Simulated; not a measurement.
Reference: Ti₃InC (Pm-3m), PBEsol, DFPT electron-phonon coupling, linearised Boltzmann equation (plane waves, PAW, scalar-relativistic); geometry: relaxed with this functional, without spin-orbit coupling.

```cif
data_CInTi3
_chemical_formula_sum 'Ti3 In1 C1'
_space_group_name_H-M_alt 'P 1'
_space_group_IT_number 1
_cell_length_a 4.19874
_cell_length_b 4.19874
_cell_length_c 4.19874
_cell_angle_alpha 90.000
_cell_angle_beta 90.000
_cell_angle_gamma 90.000
loop_
_space_group_symop_operation_xyz
  'x, y, z'
loop_
_atom_site_label
_atom_site_type_symbol
_atom_site_fract_x
_atom_site_fract_y
_atom_site_fract_z
_atom_site_occupancy
Ti1 Ti 0.50000 0.50000 0.00000 1
Ti2 Ti 0.00000 0.50000 0.50000 1
Ti3 Ti 0.50000 0.00000 0.50000 1
In1 In 0.00000 0.00000 0.00000 1
C1 C 0.50000 0.50000 0.50000 1
```

The resistivity at 300 K is 40 μΩ·cm.

Replace Ti by Y on the same sites and relax. What happens?

Y3InC (Pm-3m): volume per atom 14.8 to 23.0 Å³; resistivity at 300 K rises (40 μΩ·cm to 230 μΩ·cm).

Moves up to 5 % count as about the same. Metals; harmonic phonons alone scatter; means over directions. Halving the electron mesh moves these values by up to 2 %; q meshes are mostly untested. Spin-orbit coupling is left out.

Computed structure with no diffraction record at hand here (it may be known, metastable or hypothetical): Ti3InC (Pm-3m), Y3InC (Pm-3m). Y3InC (Pm-3m): close to a semimetal in PBEsol, with far fewer states at the Fermi level and a far smaller Drude weight than Ti3InC. Its resistivity is high for want of carriers, not for stronger electron-phonon coupling, and is sensitive to small shifts of the bands.
